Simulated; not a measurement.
This concerns the energy of one form of Al15BN16 over another. The value is E(A) − E(B), in meV per atom.

A: Al15BN16 (P2₁/m), 64 atoms in the cell; this is a structure built by hand that this text hasn't matched to a measured one, k-point mesh 5×2×8 on the run's own vectors.
```
CELL_PARAMETERS angstrom
      6.52882     0.00116     0.00000
      0.00401    22.56098     0.00000
      0.00000     0.00000     4.23386
ATOMIC_POSITIONS crystal
  Al 0.00018 0.08179 0.00000
  Al 0.24884 0.03880 0.50000
  N  0.00012 0.08228 0.50000
  N  0.24782 0.03776 0.00000
  Al 0.25050 0.20923 0.00000
  Al 0.00056 0.16646 0.50000
  N  0.25058 0.20980 0.50000
  N  0.00063 0.16613 0.00000
  Al 0.99838 0.33639 0.00000
  Al 0.24985 0.29453 0.50000
  N  0.99735 0.33742 0.50000
  N  0.24978 0.29376 0.00000
  Al 0.25034 0.46125 0.00000
  Al 0.99476 0.42246 0.50000
  N  0.25009 0.46090 0.50000
  N  0.99602 0.42044 0.00000
  Al 0.99015 0.58229 0.00000
  Al 0.25133 0.54376 0.50000
  N  0.97017 0.57817 0.50000
  N  0.25157 0.54573 0.00000
  Al 0.24286 0.70881 0.00000
  Al 0.99253 0.66385 0.50000
  N  0.24804 0.70520 0.50000
  N  0.99794 0.66547 0.00000
  B  0.00034 0.83176 0.00000
  Al 0.24037 0.79021 0.50000
  N  0.00224 0.83080 0.50000
  N  0.22006 0.79496 0.00000
  Al 0.24538 0.95286 0.00000
  Al 0.00119 0.91045 0.50000
  N  0.24665 0.95496 0.50000
  N  0.00101 0.90344 0.00000
  Al 0.50015 0.08047 0.00000
  Al 0.75162 0.03861 0.50000
  N  0.50022 0.08124 0.50000
  N  0.75265 0.03758 0.00000
  Al 0.74944 0.20854 0.00000
  Al 0.49950 0.16577 0.50000
  N  0.74937 0.20887 0.50000
  N  0.49942 0.16520 0.00000
  Al 0.50116 0.33620 0.00000
  Al 0.74982 0.29321 0.50000
  N  0.50218 0.33724 0.50000
  N  0.74988 0.29272 0.00000
  Al 0.74881 0.46455 0.00000
  Al 0.50462 0.42214 0.50000
  N  0.74899 0.47156 0.50000
  N  0.50335 0.42004 0.00000
  Al 0.50963 0.58479 0.00000
  B  0.74966 0.54324 0.50000
  N  0.52994 0.58004 0.50000
  N  0.74776 0.54420 0.00000
  Al 0.75747 0.71115 0.00000
  Al 0.50714 0.66619 0.50000
  N  0.75206 0.70953 0.50000
  N  0.50196 0.66980 0.00000
  Al 0.49867 0.83124 0.00000
  Al 0.75985 0.79271 0.50000
  N  0.49843 0.82927 0.50000
  N  0.77983 0.79683 0.00000
  Al 0.75524 0.95254 0.00000
  Al 0.49966 0.91375 0.50000
  N  0.75398 0.95456 0.50000
  N  0.49991 0.91410 0.00000
```

B: Al15BN16 (P2₁), 64 atoms in the cell; this is a structure built by hand that this text hasn't matched to a measured one, k-point mesh 6×2×7 on the run's own vectors.
```
CELL_PARAMETERS angstrom
      6.20246     0.00054     0.00000
      0.00197    21.45081     0.00000
      0.00000     0.00000     4.96081
ATOMIC_POSITIONS crystal
  Al 0.00015 0.08183 0.00128
  Al 0.24901 0.03968 0.50110
  N  0.00015 0.08269 0.38409
  N  0.24747 0.03812 0.88424
  Al 0.25035 0.20870 0.00093
  Al 0.00038 0.16673 0.50113
  N  0.25031 0.20982 0.38448
  N  0.00033 0.16598 0.88420
  Al 0.99879 0.33543 0.00098
  Al 0.24999 0.29445 0.50073
  N  0.99725 0.33694 0.38435
  N  0.24999 0.29302 0.88444
  Al 0.25047 0.46045 0.00090
  Al 0.99549 0.42173 0.50052
  N  0.25009 0.46004 0.38213
  N  0.99758 0.41942 0.88425
  Al 0.99160 0.58271 0.99460
  Al 0.25082 0.54279 0.49833
  N  0.97195 0.57841 0.38530
  N  0.25140 0.54439 0.88358
  Al 0.24348 0.70963 0.99800
  Al 0.99315 0.66378 0.49898
  N  0.24837 0.70482 0.38208
  N  0.99840 0.66612 0.88118
  B  0.00009 0.83249 0.00041
  Al 0.24156 0.79022 0.49369
  N  0.00131 0.83143 0.33047
  N  0.22206 0.79548 0.88549
  Al 0.24586 0.95345 0.00067
  Al 0.00092 0.91150 0.49631
  N  0.24790 0.95590 0.38404
  N  0.00064 0.90444 0.88714
  Al 0.50001 0.08055 0.00073
  Al 0.75121 0.03957 0.50098
  N  0.50001 0.08198 0.38444
  N  0.75275 0.03806 0.88435
  Al 0.74962 0.20827 0.00113
  Al 0.49965 0.16630 0.50093
  N  0.74967 0.20902 0.38420
  N  0.49969 0.16518 0.88448
  Al 0.50099 0.33532 0.00110
  Al 0.74985 0.29317 0.50128
  N  0.50253 0.33688 0.38424
  N  0.74985 0.29231 0.88409
  Al 0.74908 0.46350 0.99631
  Al 0.50414 0.42155 0.50067
  N  0.74936 0.47056 0.38714
  N  0.50210 0.41910 0.88404
  Al 0.50844 0.58478 0.99369
  B  0.74991 0.54251 0.50041
  N  0.52794 0.57952 0.38549
  N  0.74869 0.54357 0.83047
  Al 0.75685 0.71122 0.99898
  Al 0.50652 0.66537 0.49800
  N  0.75160 0.70888 0.38118
  N  0.50163 0.67018 0.88208
  Al 0.49918 0.83221 0.99833
  Al 0.75840 0.79229 0.49460
  N  0.49860 0.83061 0.38358
  N  0.77805 0.79659 0.88530
  Al 0.75451 0.95327 0.00052
  Al 0.49953 0.91455 0.50090
  N  0.75242 0.95558 0.38425
  N  0.49991 0.91496 0.88213
```

Plane-wave PAW calculations with the program, its default PAW set, cutoff 420 eV, 500 eV for r2SCAN. The structures are at rest with PBE; other levels are single points on them. Neutral cells; Fermi-Dirac smearing of at most 0.05 eV in the solids, energies taken to zero width. The lattices are those relaxed with PBE, so at other levels the solids can be strained, which adds to the spread. Larger cells are relaxed from a start prepared with the learned potential CHGNet, on a coarser mesh till forces fall under 0.03 eV/Å, which some starts already meet. A dispersion term (D3(BJ), or D4 for r2SCAN) was computed beside these levels and is taken off wherever the name lacks it. The PAW files were made for PBE and serve at the other functionals too. Space groups of crystals are read within 0.01 Å. Nuclei at rest; no vibrational terms. No structure search was made; lower ones may exist. No phonons were computed, so the higher form may be unstable once its symmetry is let go.

Question: Give the value at the level PBE.

Answer: 149 meV/atom for A less B, so Al15BN16 (P2₁) (B) lies lower.

Question: How does the value move with the functional?

Answer: 
```
Level   value (meV/atom)  less PBE
------  ----------------  --------
r2SCAN               151         2
```

The levels shown span only 2 meV/atom, too little to tell them apart.
